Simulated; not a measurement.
**A short convergence ladder for YN (Fm-3m, 2 atoms in the cell)**

```xyz
2
Lattice="0.0000 2.4278 2.4278 2.4278 0.0000 2.4278 2.4278 2.4278 0.0000" Properties=species:S:1:pos:R:3 pbc="T T T"
Y      0.0000     0.0000     0.0000
N      2.4278     2.4278     2.4278
```

Base method: PBE, PAW files (plane waves).

Base settings: basis.ecutwfc = 420 eV; kpoints.mp_grid.grid = 9 9 9; hamiltonian.xc = pbe; hamiltonian.pseudopotentials = {kind: paw} (the program's default PAW files); scf.occupations.method = fermi_dirac; scf.occupations.width = 0.01 eV.

The count of work is k-points × plane waves × bands × iterations; it is no time. Core times come from one kind of shared machine, to one figure; runs under 30 s give none.

**The size of the supercell around a displaced atom**

On YN (Fm-3m, 4 atoms in the cell), and larger cells.

Steps: 2 x 1 x 1 supercell, one Y atom moved by 0.02 angstrom along z; 2 x 2 x 1 supercell, one Y atom moved by 0.02 angstrom along z; and so on, with the mesh thinned in proportion.

Only quantities that move along the ladder and can be compared are tabulated.

```tsv
atoms	largest change of a force by the displacement (eV/Å)	count of work / last	core time / last (rough)
4	0.2022	0.14	–
8	0.2606	0.22	–
16	0.2504	0.26	–
24	0.2571	1.1	0.8
36	0.2617	1.1	0.9
54	0.2600	1.0	1
```

Smallest size that holds the largest change of a force by the displacement within 0.005 eV/Å of the last step, with all finer ones: 24; the step before is off by 0.0095 eV/Å.

On the base run: the starting cell has typed, rounded lattice constants, without a prior relaxation at this level. Its lattice was rescaled by up to half a per cent. In the base run, with a pressure of about 5 GPa the cell is away from its equilibrium volume at this level.

Left out of this page: 1 run of the series stopped by limits of time or memory.

Keys are those of the program.
